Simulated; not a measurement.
Amorphous Si24O47H2, 73 atoms at 2.19 g/cm³, one PBE-relaxed geometry, zone centre. Methods: PBE, scalar-relativistic without spin-orbit coupling; r2SCAN, scalar-relativistic without spin-orbit coupling; HSE06, scalar-relativistic without spin-orbit coupling. Plane waves to 420 eV (r2SCAN 500 eV); exact exchange is cut at the cell's faces. The usual formal charges leave 4 electrons over, so the level spacing at the Fermi energy parts defect or band states and needn't be the band gap. The cell is spin-polarised with opposite local moments that cancel (total 0, absolute magnetisation about 2 μB per cell) in all three methods; a parallel arrangement isn't compared here, and the spacings belong to this broken-symmetry state. At PBE the levels at both edges of the gap are localised (band-tail or defect states), and the nearest spread-out levels lie 5.9 eV apart at the zone centre.

It comes from a melt-quench run on a machine-learned potential (CHGNet), relaxed afterwards by DFT. O atoms were pushed apart under 1.9 Å during the dynamics, to hinder bonds among them. The hot cell started wider than the set density and was brought back towards it in steps. It is the lowest in DFT energy of 2 quenches. It is a model cell: composition and starting density were chosen by hand, and all elements were melted together. No dispersion term was used. Its density started from a set value of 2.19 and ended at 2.19 g/cm³. The simulated quench (nominally 530 K/ps over its main leg) is rapid and tends to freeze in more defects than a deposited or slowly cooled glass has. A cell of this size samples the disorder only roughly. The volume was held where the preparation left it, at a PBE pressure of -0.1 GPa (tension). Stress components on the final sampling reach 2.0 GPa.

The relaxation ran on the zone centre alone. At PBE the level spacing at the Fermi energy is 1.40 eV on a 2×2×2 Γ-centred mesh, and the spacing at the zone centre alone 1.43 eV.

Task: What zone-centre spacing does r2SCAN give, roughly?

Result: 2.29 eV (+0.86 eV against PBE).

Task: What zone-centre spacing does HSE06 give, roughly?

Result: 2.83 eV (+1.40 eV against PBE).

The highest filled and the lowest empty state spread over these numbers of atoms (participation numbers): PBE: 3.0 and 3.0; r2SCAN: 2.9 and 3.1; HSE06: 2.8 and 2.9.
